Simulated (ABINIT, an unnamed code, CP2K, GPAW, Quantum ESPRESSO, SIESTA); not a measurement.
## BPO4 (P1, 6 atoms in the cell) computed with different codes at matched settings

Self-consistent single point, at a second geometry (atoms moved at random). First geometry:

```xyz
6
Lattice="-2.1300 2.1300 3.2626 2.1300 -2.1300 3.2626 2.1300 2.1300 -3.2626" Properties=species:S:1:pos:R:3 pbc="T T T"
B      2.1300     0.0000     1.6313
P      0.0000     0.0000     0.0000
O      1.0997     0.5907     0.8266
O      0.5907     3.1603    -0.8266
O      1.0303     1.5393     4.0892
O      1.5393    -1.0303     2.4360
```

Second geometry:
```xyz
6
Lattice="-2.1300 2.1300 3.2626 2.1300 -2.1300 3.2626 2.1300 2.1300 -3.2626" Properties=species:S:1:pos:R:3 pbc="T T T"
B      2.0785     0.0163     1.6656
P     -0.0699    -0.0865    -0.0048
O      1.1607     0.6441     0.8052
O      0.6246     3.1948    -0.8372
O      1.0398     1.5353     4.0730
O      1.5563    -1.0440     2.4547
```

Shared settings, as the unnamed code writes them: kpoints.mp_grid.grid = 6 6 6; scf.occupations.method = fixed. Potentials and cutoffs stand in the table.

```json
[
 {"code": "CP2K", "model": "PBEsol, GPW, DZVP-MOLOPT-SR-GTH basis, GTH-PBE potentials (GTH_POTENTIALS)", "ΔF from the first geometry (meV/atom)": "116.1", "pressure (GPa)": "23.71", "largest force (eV/Å)": "–", "gap on the mesh (eV)": "7.643", "cutoff": "grid 450 Ry"},
 {"code": "GPAW", "model": "PBEsol, GPAW PAW datasets PBEsol (made by gpaw-setup)", "ΔF from the first geometry (meV/atom)": "123.4", "pressure (GPa)": "–", "largest force (eV/Å)": "9.466", "gap on the mesh (eV)": "7.378", "cutoff": "950 eV"},
 {"code": "ABINIT", "model": "PBEsol, norm-conserving pseudopotentials (PseudoDojo nc-sr-04 PBEsol standard)", "ΔF from the first geometry (meV/atom)": "117.6", "pressure (GPa)": "18.83", "largest force (eV/Å)": "8.875", "gap on the mesh (eV)": "7.376", "cutoff": "42 Ha"},
 {"code": "unnamed code", "model": "PBEsol, PAW files made with PBE", "ΔF from the first geometry (meV/atom)": "118.9", "pressure (GPa)": "19.88", "largest force (eV/Å)": "9.035", "gap on the mesh (eV)": "7.327", "cutoff": "default"},
 {"code": "SIESTA", "model": "GGA PBEsol, numerical atomic orbitals DZP, PseudoDojo PBEsol standard norm-conserving potentials (rewritten from UPF to PSML)", "ΔF from the first geometry (meV/atom)": "116.8", "pressure (GPa)": "21.62", "largest force (eV/Å)": "9.121", "gap on the mesh (eV)": "7.928", "cutoff": "grid 400 Ry"},
 {"code": "Quantum ESPRESSO", "model": "PBEsol, PseudoDojo standard norm-conserving (PBESOL) pseudopotentials", "ΔF from the first geometry (meV/atom)": "117.6", "pressure (GPa)": "18.85", "largest force (eV/Å)": "8.875", "gap on the mesh (eV)": "7.376", "cutoff": "85 Ry"}
]
```

Size of the force on each atom (eV/Å): Sizes of forces hide their directions.

```tsv
code	B1	P2	O3	O4	O5	O6
GPAW	1.088	9.466	2.360	4.500	8.047	2.347
ABINIT	1.109	8.875	2.676	3.636	6.816	1.727
unnamed code	1.095	9.035	2.555	3.900	7.181	1.917
SIESTA	1.148	9.121	2.469	4.311	7.704	2.292
Quantum ESPRESSO	1.109	8.875	2.676	3.636	6.816	1.727
```

A dash marks a value that a program does not give, or that is left out as unsure.

Gaps are read on the mesh.

The spread over the programs that give each value: ΔF from the first geometry within 7.3 meV/atom; pressure within 4.88 GPa; largest force within 0.591 eV/Å; gap on the mesh within 0.601 eV.

CP2K and SIESTA use small atom-centred bases, whose incompleteness enters pressures, forces and empty levels differently from a plane-wave cutoff. The unnamed code's pressure is given at a fixed set of plane waves, as the other plane-wave codes print theirs; with its correction for the finite basis it is 20.39 GPa (the shift of 0.50 GPa shows how far the cutoff is from converged). The pressure of GPAW is left out: its cutoff lies under the one at which its stress was checked. In the pressure, CP2K (by 4.86), the unnamed code (by 1.04) and SIESTA (by 2.77) lie more than 1 GPa from the median of the plane-wave programs. In the gap, CP2K (by 0.266) and SIESTA (by 0.552) lie more than 0.12 eV from the median of the plane-wave programs.

The starting cell comes from a database of computed structures (which also holds hypothetical and non-ambient phases and stackings), without a prior relaxation at this level. Its lattice was rescaled by a random factor within 2.5 % of one. For this run, on top of that: atoms moved at random.

Keys are those of the unnamed code.
